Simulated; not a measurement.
Cell and atoms of amorphous Ge$_{28}$Se$_{28}$Ga$_{3}$: The frame is taken from the quench, at a set temperature of 300 K (mean kinetic temperature of the stretch 301 K), run with the CHGNet potential and a short-range wall. The volume is set by the preparation, not predicted. It is a model cell: composition and starting density were chosen by hand, and all elements were melted together. The stretch lasted under a few ps.

```xyz
59
Lattice="11.4523 0.0000 0.0000 0.0000 11.4523 0.0000 0.0000 0.0000 11.4523" Properties=species:S:1:pos:R:3 pbc="T T T"
Ge     7.1222     9.9106     6.7681
Ge     8.0399     7.1983     6.5470
Ge     6.7431     5.4084     5.1984
Ge     4.7059     4.0893     5.0114
Ge     9.5187     4.6081     5.4360
Ge     8.3008     3.3444    11.3624
Ge     8.6054     0.0272     0.5795
Ge    11.3954     9.9983     9.9399
Ge     1.2545     0.9774     1.5767
Ge     6.4275     6.2028     8.7784
Ge     3.9598     1.9115     5.9076
Ge     1.4112     3.7995     2.8870
Ge     2.7581     8.5922     3.4245
Ge     4.0294    11.4177     1.4509
Ge     1.9447     0.7401     5.4155
Ge     3.9746     4.7655    10.4381
Ge     2.0135     6.1839    11.1391
Ge    10.5873     9.1560     3.0197
Ge     6.0800     1.7873     7.3489
Ge     9.0488     0.7139     9.5144
Ge     7.6432     6.9430     1.9164
Ge    10.8073     7.7212     6.2222
Ge     2.3452     8.8828    10.1838
Ge     9.4497     7.9121     8.8465
Ge     5.9022     7.7705     4.6481
Ge     0.6734     5.4884     9.2449
Ge    10.5147     6.3920     1.9816
Ge     5.8757     9.8292     0.4697
Se     1.9724     9.9813     1.3275
Se    11.1243     4.1836     0.8688
Se     9.6818     5.6224     9.3259
Se     8.0283     3.1707     7.6947
Se     7.6621     8.9509     3.4699
Se     4.1732     3.5675     2.6020
Se     0.3169     0.9783    10.5623
Se     0.1288     6.0065     4.2362
Se     1.2091     3.6969     7.7136
Se     3.4883     6.2770     5.1976
Se     4.9476     7.5298     1.9787
Se     9.5461     8.7638    11.1944
Se     6.5863     5.3955    11.3344
Se     6.8337     1.6943     1.1934
Se    10.2963     0.3854     2.4442
Se     5.0143     8.5834     9.8953
Se     4.6761     4.6030     8.0866
Se     2.5654     0.0455     7.6259
Se     3.8711     2.4394    10.6872
Se     0.7437     9.4148     5.0891
Se     5.0333     8.7900     6.7719
Se     6.5260    11.3744     8.8032
Se     3.7282    10.9223     3.9770
Se     1.4697     7.4338     8.0407
Se    10.7896     2.6221     4.7444
Se     6.8288     1.2833     4.9801
Se     7.8557     4.8183     3.0405
Se     9.9646    11.3886     7.3877
Ga     1.9974     1.9355     9.0363
Ga     3.4825     5.7436     2.7705
Ga     8.9630     1.6286     5.9543
```

Level of theory: PBE-D3(BJ), scalar-relativistic without spin-orbit coupling, PAW (unnamed code default set, large-core Se) (plane waves to 420 eV). Sampling: one k-point at (1/4, 1/4, 1/4); Fermi-Dirac width 0.05 eV; collinear spin, started from a total moment of 1 μB (the moments died out). One k-point is coarse where levels lie close to the Fermi energy, as here: forces can move by some tenths of an eV/Å on a denser mesh.

Q: What static pressure (without the ions' kinetic part) does the frame have on this sampling and cutoff?

A: 6.7 kbar

Q: What forces act on the atoms?

A: 
```csv
atom,Fx,Fy,Fz
Ge1,0.73,0.53,-0.09
Ge2,-0.25,0.11,0.37
Ge3,0.42,-0.05,0.09
Ge4,-0.57,0.23,-0.15
Ge5,0.65,0.48,-0.37
Ge6,-0.40,-0.20,-0.03
Ge7,-0.59,-0.35,0.29
Ge8,0.03,-0.16,-0.54
Ge9,-0.62,0.24,-0.21
Ge10,-0.31,0.27,0.11
Ge11,1.37,0.56,0.60
Ge12,-0.63,0.15,-0.17
Ge13,-0.30,0.17,0.25
Ge14,0.16,0.73,0.07
Ge15,-1.86,-0.25,-1.17
Ge16,0.74,0.15,-0.11
Ge17,0.24,0.69,1.43
Ge18,0.00,0.70,-0.16
Ge19,-0.36,0.10,-0.41
Ge20,-0.73,0.82,-0.60
Ge21,0.27,0.80,-0.72
Ge22,0.92,-0.14,0.07
Ge23,0.39,-0.83,0.02
Ge24,-0.11,0.89,-0.15
Ge25,-0.86,-0.40,0.08
Ge26,0.01,-0.17,-0.50
Ge27,-0.16,-0.18,-0.25
Ge28,0.33,-0.74,-0.12
Se29,-0.62,-1.00,-0.40
Se30,0.11,0.21,0.33
Se31,0.38,-1.05,-0.03
Se32,0.26,0.55,0.42
Se33,1.13,0.67,0.15
Se34,1.26,-1.53,-0.11
Se35,-0.04,0.44,0.67
Se36,-0.31,0.20,0.33
Se37,-0.35,0.24,-0.31
Se38,-0.41,-0.34,0.02
Se39,0.53,0.40,-0.29
Se40,0.31,0.12,0.10
Se41,-0.68,-0.60,-0.84
Se42,0.53,0.14,-0.13
Se43,0.02,-0.73,0.23
Se44,-0.23,0.03,0.37
Se45,0.27,0.73,-0.01
Se46,0.39,-0.68,1.02
Se47,-0.54,-0.82,-0.13
Se48,-0.51,0.62,-0.34
Se49,-0.36,-0.15,-0.37
Se50,0.01,-0.22,0.53
Se51,0.89,-0.27,0.37
Se52,-0.41,-0.17,-0.63
Se53,-0.30,-0.07,0.21
Se54,-0.44,-0.84,-0.34
Se55,0.17,-0.41,0.96
Se56,0.63,-0.56,0.08
Ga57,0.60,-0.04,0.58
Ga58,-1.13,1.21,-0.30
Ga59,0.33,-0.24,0.23
```
(forces in eV/Å)
